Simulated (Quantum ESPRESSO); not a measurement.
Quantum ESPRESSO is run on CdI2 (P-3m1, 15 atoms in the cell), and the run fails. The aim is a self-consistent single point with DFT, PBE, plane waves, GBRV 1.5 ultrasoft (PBE) pseudopotentials.

Input:

```fortran
&control
  calculation = 'scf',
  prefix = 'scf',
  outdir = './tmp/',
  pseudo_dir = './',
  tprnfor = .true.,
  tstress = .true.,
/
&system
  ibrav = 0,
  nat = 15,
  ntyp = 3,
  ecutwfc = 40,
  ecutrho = 200,
  occupations = 'fixed',
  nbnd = 71,
/
&electrons
  conv_thr = 1.0d-10,
  mixing_beta = 0.3,
/
ATOMIC_SPECIES
Cd   112.4140  cd_pbe_v1.uspp.F.UPF
I    126.9045  i_pbe_v1.uspp.F.UPF
ATOMIC_POSITIONS crystal
Cd    0.666666667    0.333333333    0.800150000
Cd    0.333333333    0.666666667    0.199850000
Cd    0.000000000    0.000000000    0.400060000
Cd    0.000000000    0.000000000    0.599940000
Cd    0.000000000    0.000000000    0.000000000
I     0.666666667    0.333333333    0.952680000
I     0.333333333    0.666666667    0.047320000
I     0.666666667    0.333333333    0.152560000
I     0.333333333    0.666666667    0.847440000
I     0.333333333    0.666666667    0.447310000
I     0.666666667    0.333333333    0.552690000
I     0.666666667    0.333333333    0.352680000
I     0.333333333    0.666666667    0.647320000
I     0.000000000    0.000000000    0.752800000
I     0.000000000    0.000000000    0.247200000
K_POINTS automatic
5 5 1  0 0 0
CELL_PARAMETERS angstrom
   4.246456132     0.000000000     0.000000000
  -2.123228066     3.677538886     0.000000000
   0.000000000     0.000000000    36.009062000
```

Output (repeated stretches shortened):

```
     This program is part of the open-source Quantum ESPRESSO suite
     for quantum simulation of materials; please cite

 %%%%%%%%%%%%%%%%%%%%%%%%%%%%%%%%%%%%%%%%%%%%%%%%%%%%%%%%%%%%%%%%%%%%%%%%%%%%%%
     Error in routine  card_atomic_species (5010):
     cannot read atomic specie from: ATOMIC_POSITIONS crystal
 %%%%%%%%%%%%%%%%%%%%%%%%%%%%%%%%%%%%%%%%%%%%%%%%%%%%%%%%%%%%%%%%%%%%%%%%%%%%%%

     stopping ...
```

Q: Read the log: what does the program object to, and what is the fix?

A: The fault is a species count that does not match the list of species. The number of species decides how many lines of the species card are read. To fix it, make the count match the list. The program stopped before any SCF iteration.

The sound input it was made from differs as follows (other fixes are possible):
```diff
-  ntyp = 3,
+  ntyp = 2,
```

With that input, the run converged in 14 iterations: free energy E − TS -16745.3855 eV; top of the valence band (on the code's own zero) 3.55 eV; gap on the k-point mesh 2.51 eV; pressure 1.67 GPa; largest force (vector length) 0.244 eV/Å (DFT, PBE, plane waves, GBRV 1.5 ultrasoft (PBE) pseudopotentials).

On the sound input: the starting cell comes from a database of computed structures (which also holds hypothetical and non-ambient phases and stackings), without a prior relaxation at this level. Its lattice was rescaled by a random factor within 2.5 % of one. Spin-orbit coupling is off.
